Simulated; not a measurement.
The reference is CaSe in the rock salt structure (space group Fm-3m, No. 225; a = 5.869 Å). Axes: x, y, z lie along the cube axes.

Structures relaxed with PBEsol, PAW, 420 eV (no spin-orbit coupling).

Base:

Simulated powder pattern, Cu Kα1, λ = 1.54056 Å (kinematic, ideal powder, no thermal factors, no anomalous dispersion; the 10 strongest lines at most, above 2 %, up to 2θ = 90°):

```tsv
2θ (°)	I/Imax (%)	hkl
26.28	18	(111)
30.44	100	(200)
43.59	72	(220)
51.61	9.1	(311)
54.09	25	(222)
63.34	11	(400)
69.80	4.1	(331)
71.89	30	(420)
80.04	23	(422)
86.00	3.3	(511)
```

After one change:

Simulated powder pattern, Cu Kα1, λ = 1.54056 Å (kinematic, ideal powder, no thermal factors, no anomalous dispersion; the 10 strongest lines at most, above 2 %, up to 2θ = 90°):

| 2θ (°) | I/Imax (%) |
|---|---|
| 26.56 | 26 |
| 30.44 | 100 |
| 31.40 | 46 |
| 43.59 | 36 |
| 44.30 | 68 |
| 54.70 | 36 |
| 71.89 | 15 |
| 72.41 | 15 |
| 73.96 | 14 |
| 80.54 | 22 |

**Question.** Name the change that was made.
A. uniaxial strain ε_zz = −3.00 %
B. uniaxial strain ε_zz = −1.00 %
C. uniaxial strain ε_zz = −1.50 %
D. uniaxial strain ε_zz = +2.00 %

**Answer.** A, uniaxial strain ε_zz = −3.00 %. Its volume per atom is 24.51 Å³ against 25.26 Å³, and its space group is I4/mmm (No. 139).

Stability against distortions was not tested.
